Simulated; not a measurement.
Given:

```yaml
crystal:
  lattice:
    - [1.65535, 0.96546, 8.58736]
    - [-1.65535, 0.96546, 8.58736]
    - [0.00000, -1.93093, 8.58736]
  atoms:
    - { symbol: In, position: [0.99665, 0.99665, 0.99746] }
    - { symbol: Ga, position: [0.21315, 0.21315, 0.21244] }
    - { symbol: Zn, position: [0.78182, 0.78182, 0.78058] }
    - { symbol: O, position: [0.13526, 0.13526, 0.13888] }
    - { symbol: O, position: [0.88038, 0.88038, 0.87595] }
    - { symbol: O, position: [0.28783, 0.28783, 0.29045] }
    - { symbol: O, position: [0.70491, 0.70491, 0.70423] }
```

No spin polarisation.

The values are results of DFT with r2SCAN, PAW potentials and a 500 eV plane-wave cutoff, no spin-orbit coupling, not measurements. Settings: 12×12×12 k-points, 0.05 eV Fermi–Dirac smearing.

### Question
Estimate the stress (xx, yy, zz, yz, xz, xy; compression positive).

### Answer
(-1.45, -2.67, -1.30, -0.09, 0.00, 0.00) GPa.

### Question
Estimate the valence-band top at Γ (three highest levels, from the VBM).

### Answer
0.00, -0.03, -0.59 eV.

The levels and masses belong to the bands next to the band gap. The cells carry an imposed strain or load. Whether these cells are dynamically stable was not tested. The cell was made from an ordered model of ZnInGaO4 (space group R3m, No. 160; Ga and Zn in separate layers, whereas the real crystal mixes them on shared sites) by this change: uniaxial strain ε_yy = +1.02 %.
